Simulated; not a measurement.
The reference is WS2 in the 2H-MoS2 type structure (space group P6_3/mmc, No. 194; layered, stacked along the Cartesian z axis).

```
WS2
1.0
    3.16997     0.00000     0.00000
   -1.58498     2.74527     0.00000
    0.00000     0.00000    12.49180
W S
2 4
Direct
  0.33333   0.66667   0.25000
  0.66667   0.33333   0.75000
  0.33333   0.66667   0.62490
  0.66667   0.33333   0.12490
  0.66667   0.33333   0.37510
  0.33333   0.66667   0.87510
```

Method: r2SCAN+rVV10, PAW, cutoff 500 eV, scalar-relativistic without spin-orbit coupling.

Each stacking is fully relaxed; shifts [u, v] are in units of the layer's in-plane vectors (at 120° in hexagonal layers), while a₁, a₂ are such vectors taken at 60°.

One change was made to it. Results:

The band gap grows by 0.09 eV to 1.22 eV; the volume per atom rises by 0.22 Å³ (18.12 Å³ → 18.34 Å³).

Q: Which change produced these results?
(A) two layers a cell, second turned by 180° and shifted by (a₁+a₂)/3 (S over S across the gap), start P6_3/mmc
(B) one layer a cell, next layer shifted by [0, 0], start P-6m2
(C) two layers a cell, second shifted by (a₁+a₂)/3, start P-6m2
(D) two layers a cell, second turned by 180° and shifted by 2(a₁+a₂)/3 (W over W, S staggered across the gap), start P6_3/mmc
(E) one layer a cell, next layer shifted by (a₁+a₂)/3, start R3m

A: D, two layers a cell, second turned by 180° and shifted by 2(a₁+a₂)/3, start P6_3/mmc. For comparison, the band gap in the other runs: two layers a cell, second shifted by (a₁+a₂)/3, start P-6m2 gives 1.16 eV; two layers a cell, second turned by 180° and shifted by (a₁+a₂)/3, start P6_3/mmc gives 1.48 eV; one layer a cell, next layer shifted by [0, 0], start P-6m2 gives 1.49 eV; one layer a cell, next layer shifted by (a₁+a₂)/3, start R3m gives 1.16 eV.

Spin-orbit coupling, missing from the scalar runs, can matter with W. No phonon test of stability was made.
